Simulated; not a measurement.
# Fluorite HgF2: properties by level of theory

| level (code) | lattice constant a (Å) | cohesive energy (eV/atom) |
|---|---|---|
| LDA | 5.453 | 3.04 |
| PBE | 5.644 | 2.22 |
| PBE0 | 5.562 | 2.09 |

The program's density-functional and Hartree–Fock values are scalar-relativistic unless marked +SOC, with PAW data made under PBE.

Static lattice: no zero-point or thermal effects.

The program is a quantum-chemistry and plane-wave code.
